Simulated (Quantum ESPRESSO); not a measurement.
Quantum ESPRESSO is run on MgSi7N10 (Pc, 36 atoms in the cell), and the run fails. The aim is a self-consistent single point with DFT, PBEsol, plane waves, GBRV 1.5 ultrasoft (PBESOL) pseudopotentials.

Cell that was meant: a = 6.6361 Å, b = 6.7883 Å, c = 9.5789 Å, α = 90.00°, β = 105.15°, γ = 90.00°.

Part of the input:

```fortran
 ecutrho = 200,
 occupations = 'fixed',
 nbnd = 96,
 input_dft = 'tb09',
/
&electrons
 conv_thr = 1.0d-9,
```

Output, abridged:

```
 %%%%%%%%%%%%%%%%%%%%%%%%%%%%%%%%%%%%%%%%%%%%%%%%%%%%%%%%%%%%%%%%%%%%%%%%%%%%%%
     Error in routine set_dft_from_name (2):
     libxc needed for this functional
 %%%%%%%%%%%%%%%%%%%%%%%%%%%%%%%%%%%%%%%%%%%%%%%%%%%%%%%%%%%%%%%%%%%%%%%%%%%%%%

     stopping ...
```

Problem. Read the log: what does the program object to, and what is the fix?

Solution. The fault is a functional that needs a library missing from this build. The functional is available through Libxc alone, and this build has none. To fix it, remove the `input_dft` line, so that the functional is read from the pseudopotential files, here PBEsol as intended. A build with Libxc would recognise the name, but TB09 isn't the functional that was meant. The program stopped before any SCF iteration.

The sound input it was made from differs as follows (other fixes are possible):
```diff
- input_dft = 'tb09',
```

With that input, the run converged in 14 iterations: free energy E − TS -10731.8918 eV; top of the valence band (on the code's own zero) 6.62 eV; gap on the k-point mesh 3.10 eV; pressure 6.43 GPa; largest force (vector length) 0.330 eV/Å (DFT, PBEsol, plane waves, GBRV 1.5 ultrasoft (PBESOL) pseudopotentials).

On the sound input: the starting cell comes from a database of computed structures (which also holds hypothetical and non-ambient phases and stackings), without a prior relaxation at this level. Its lattice was rescaled by a random factor within 2.5 % of one. With a pressure of about 6 GPa the cell is away from its equilibrium volume at this level.
